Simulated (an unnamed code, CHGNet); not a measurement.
For K₂PtCl₄ (P4/mmm, No. 123; start mp-22934), the machine-learned potential CHGNet 0.3.0 (trained on PBE and PBE+U data) gives:

| Property | Result |
|---|---|
| lattice constant a | 7.181 Å |
| c axis length | 4.134 Å |

Problem. What does PBEsol (unnamed code, plane waves, PAW) give for the same quantities?

Solution. 
- lattice constant a: 6.957 Å (drops by 3.1 %)
- lattice parameter c: 4.130 Å (shrinks by 0.1 %)

Changes are worked out from the printed values.

Unless a cell is named, each level is at its own relaxed cell (CHGNet 0.3.0 30.45, PBEsol 28.56 Å³/atom).

Levels without +SOC leave out spin–orbit coupling, which shifts energies and cells of such heavy elements.

Caveats: the relaxation could not lower the start's symmetry, so the cell can be a saddle point above a distorted one (CHGNet 0.3.0, PBEsol). The unnamed code's density-functional and Hartree–Fock values are scalar-relativistic unless marked +SOC, with PAW data made under PBE.

A start named mp-… is a Materials Project structure, which can be a computed phase never made.
